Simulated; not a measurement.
A periodic model of amorphous Mo16Si32: The frame is taken from the quench, at a set temperature of 300 K (mean kinetic temperature of the stretch 333 K), run with the CHGNet potential and a short-range wall. The volume is set by the preparation, not predicted. It is a model cell: composition and starting density were chosen by hand, and all elements were melted together. Levels lie close to the Fermi energy in this frame, and no moments were tried. The stretch lasted under a few ps.

```
CELL_PARAMETERS angstrom
      8.95609     0.00000     0.00000
      0.00000     8.95609     0.00000
      0.00000     0.00000     8.95609
ATOMIC_POSITIONS crystal
  Mo 0.05226 0.26786 0.85379
  Mo 0.35966 0.03691 0.22090
  Mo 0.01928 0.76459 0.78906
  Mo 0.82034 0.49287 0.19154
  Mo 0.30393 0.36677 0.32535
  Mo 0.76768 0.81464 0.51765
  Mo 0.36891 0.56453 0.06571
  Mo 0.67627 0.00741 0.12041
  Mo 0.55078 0.30972 0.08902
  Mo 0.38837 0.32563 0.81297
  Mo 0.35008 0.78754 0.80795
  Mo 0.94437 0.50133 0.64004
  Mo 0.43562 0.16039 0.53738
  Mo 0.25345 0.87670 0.50570
  Mo 0.01635 0.18069 0.17896
  Mo 0.79292 0.99864 0.80996
  Si 0.48708 0.43683 0.55337
  Si 0.09882 0.47510 0.16687
  Si 0.16301 0.14462 0.41919
  Si 0.27013 0.66729 0.32443
  Si 0.55352 0.79205 0.99248
  Si 0.57510 0.52352 0.86109
  Si 0.55973 0.94337 0.67965
  Si 0.18822 0.35676 0.60256
  Si 0.55447 0.92505 0.38087
  Si 0.43413 0.04926 0.95372
  Si 0.25439 0.05976 0.73893
  Si 0.21002 0.61862 0.61666
  Si 0.26943 0.26980 0.05557
  Si 0.05736 0.01150 0.94970
  Si 0.71023 0.75857 0.23313
  Si 0.61962 0.20620 0.77005
  Si 0.48454 0.70931 0.55466
  Si 0.81029 0.25654 0.99382
  Si 0.17896 0.52816 0.86986
  Si 0.16559 0.77349 0.04050
  Si 0.85630 0.79968 0.02361
  Si 0.99082 0.67365 0.37060
  Si 0.74873 0.68476 0.77165
  Si 0.99134 0.97590 0.59130
  Si 0.89480 0.52582 0.92782
  Si 0.09582 0.91163 0.25252
  Si 0.54652 0.51781 0.27475
  Si 0.85779 0.22919 0.62900
  Si 0.83024 0.06957 0.36722
  Si 0.59525 0.20684 0.32699
  Si 0.98053 0.36184 0.40313
  Si 0.73498 0.51769 0.47688
```

Level of theory: PBE, scalar-relativistic without spin-orbit coupling (plane waves to 420 eV, PAW). Sampling: one k-point at (1/4, 1/4, 1/4); Fermi-Dirac width 0.1 eV; no spin polarisation. One k-point is coarse where levels lie close to the Fermi energy, as here: forces can move by some tenths of an eV/Å on a denser mesh.

Problem. What static pressure (without the ions' kinetic part) does the frame have on this sampling and cutoff?

Solution. -2.0 kbar

Problem. What forces act on the atoms?

Solution. 
| atom | Fx | Fy | Fz |
|---|---|---|---|
| Mo1 | 0.77 | 0.04 | -1.57 |
| Mo2 | -0.90 | 1.40 | 0.71 |
| Mo3 | 0.96 | 0.15 | 1.03 |
| Mo4 | 0.33 | -0.27 | -0.40 |
| Mo5 | 0.69 | -0.31 | -0.67 |
| Mo6 | 0.35 | -1.60 | 0.71 |
| Mo7 | -0.80 | 1.23 | -0.51 |
| Mo8 | 0.31 | 0.83 | -0.40 |
| Mo9 | 0.17 | 0.16 | -1.74 |
| Mo10 | -1.76 | 0.18 | -0.32 |
| Mo11 | -0.43 | -0.20 | 0.22 |
| Mo12 | 0.28 | -0.12 | 0.22 |
| Mo13 | -1.53 | 0.10 | 0.20 |
| Mo14 | 0.40 | 0.72 | 0.04 |
| Mo15 | 0.79 | -0.13 | 0.72 |
| Mo16 | 1.78 | 0.46 | 0.08 |
| Si17 | -0.06 | 0.23 | -0.44 |
| Si18 | -0.05 | 0.20 | -0.26 |
| Si19 | 0.30 | -1.41 | 0.19 |
| Si20 | 0.61 | -0.69 | -0.44 |
| Si21 | -0.54 | -0.47 | -0.15 |
| Si22 | -0.97 | -0.13 | 1.06 |
| Si23 | -0.43 | -0.04 | -0.31 |
| Si24 | 0.48 | -0.60 | 0.30 |
| Si25 | -0.84 | 0.70 | 0.67 |
| Si26 | 0.62 | 0.11 | 0.00 |
| Si27 | -0.04 | 0.23 | 0.18 |
| Si28 | -0.39 | 0.87 | -0.66 |
| Si29 | -0.66 | -0.38 | 0.80 |
| Si30 | -0.43 | 0.25 | 0.09 |
| Si31 | 0.40 | -1.25 | 1.36 |
| Si32 | 0.41 | -0.53 | -0.30 |
| Si33 | 0.63 | -0.22 | 0.42 |
| Si34 | -0.27 | -0.62 | 0.69 |
| Si35 | -0.21 | 0.14 | 0.46 |
| Si36 | 1.04 | -0.53 | -0.20 |
| Si37 | 0.54 | 0.19 | -0.45 |
| Si38 | -0.87 | 0.09 | 0.36 |
| Si39 | -0.39 | 1.30 | -1.22 |
| Si40 | -0.32 | 0.12 | -0.05 |
| Si41 | 1.08 | -1.12 | 0.05 |
| Si42 | -0.24 | 0.67 | 0.10 |
| Si43 | -0.05 | -0.03 | -0.04 |
| Si44 | -0.03 | -0.56 | 0.38 |
| Si45 | 0.34 | -0.06 | 0.30 |
| Si46 | 0.02 | -0.12 | 0.26 |
| Si47 | -0.45 | 0.29 | -1.13 |
| Si48 | -0.62 | 0.71 | -0.34 |
(forces in eV/Å)
